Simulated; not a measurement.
**PBE against r2SCAN: FeNi3, uniaxial strain ε_xx = −1.00 %**

Start from FeNi3 in the Cu3Au type structure (space group Pm-3m, No. 221; a = 3.5449 Å; ferromagnetic; relaxed with 0.1 eV smearing). Axes: x, y, z lie along the cube axes.

(Cell as relaxed with PBE.)

Levels (PAW): PBE (420 eV, spin-orbit coupling left out); r2SCAN (500 eV, no spin-orbit coupling).

Each level relaxes its own structure.

| base | PBE | r2SCAN |
|---|---|---|
| volume per atom | 11.14 Å³ | 10.85 Å³ |
| lattice parameter a | 3.545 Å | 3.514 Å |
| band gap | zero | zero |
| largest site moment | 2.90 μB | 3.18 μB |

The change: uniaxial strain ε_xx = −1.00 %, all other strain components held at zero; the atoms relax in the strained cell.

| quantity | PBE | r2SCAN |
|---|---|---|
| largest site moment | 2.89 μB | [?] |
| energy relative to the base (free energy F) | +1.0 meV/atom | [?] |
| stress (xx, yy, zz, yz, xz, xy; compression positive) | (2.8, 1.6, 1.6, 0.0, 0.0, 0.0) GPa | [?] |
| band gap | zero | [?] |

### Question
Predict the r2SCAN column.

### Answer

- largest site moment, r2SCAN: 3.17 μB
- energy relative to the base (free energy F), r2SCAN: +1.0 meV/atom
- stress (xx, yy, zz, yz, xz, xy; compression positive), r2SCAN: (3.1, 1.7, 1.7, 0.0, 0.0, 0.0) GPa
- band gap, r2SCAN: zero

PBE's largest site moment lies 0.28 μB below r2SCAN's; the two agree on the energy relative to the base and band gap. Neither level is exact; r2SCAN is the comparison here, not a measurement.

The magnetic state is the one reached from the starting moments; the real material's order can differ, and small cells can't hold many antiferromagnetic ones. Stability against distortions was not tested.
